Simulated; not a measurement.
**Relaxation of the atoms of the (101) slab of Al3Sc (cut from a parent of space group no. 221; 12 atoms in the cell) at several settings**

```
CELL_PARAMETERS angstrom
      4.10000     0.00000     0.00000
      0.00000     5.79828     0.00000
      0.00000     0.00000    23.24790
ATOMIC_POSITIONS crystal
  Sc 0.99607 0.45407 0.40606
  Sc 0.00440 0.95765 0.52960
  Sc 0.00457 0.45504 0.65606
  Al 0.50340 0.20762 0.34438
  Al 0.00594 0.96743 0.40616
  Al 0.50196 0.71011 0.34482
  Al 0.50617 0.70837 0.46663
  Al 0.99705 0.46209 0.53184
  Al 0.49163 0.21713 0.46925
  Al 0.49834 0.21143 0.59290
  Al 0.98675 0.95763 0.65590
  Al 0.50372 0.71522 0.59638
```

Base: the program with PBE, PAW files. Its settings: kpoints.mp_grid.grid = 7 5 1; hamiltonian.xc = pbe; hamiltonian.pseudopotentials = {kind: paw} (the program's default PAW files); scf.occupations.method = gaussian; scf.occupations.width = 0.1 eV.

Each line gives the change from the base single point and the result:

- atoms moved at random; relax: default → atoms; relax.f_tol: default → 0.1 eV/Å: pressure averaged over the cell with its vacuum -0.55 GPa; largest force (vector length) 0.027 eV/Å; relaxation steps 4; free energy against the base single point -17.0 meV/atom.
- atoms moved at random; relax: default → atoms; relax.f_tol: default → 0.005 eV/Å: pressure averaged over the cell with its vacuum -0.54 GPa; relaxation steps 6; free energy against the base single point -17.0 meV/atom.
- relax: default → atoms: pressure averaged over the cell with its vacuum -0.54 GPa; largest force (vector length) 0.008 eV/Å; relaxation steps 5; free energy against the base single point -17.0 meV/atom.

The starting cell has typed, rounded lattice constants, without a prior relaxation at this level. The slab is cut from that crystal, and its atoms were displaced at random. Its faces are unrelaxed in the base single point only; the other runs relax them in the fixed cell. The two faces of this cut differ, and no dipole correction was used.

Keys are those of the program.
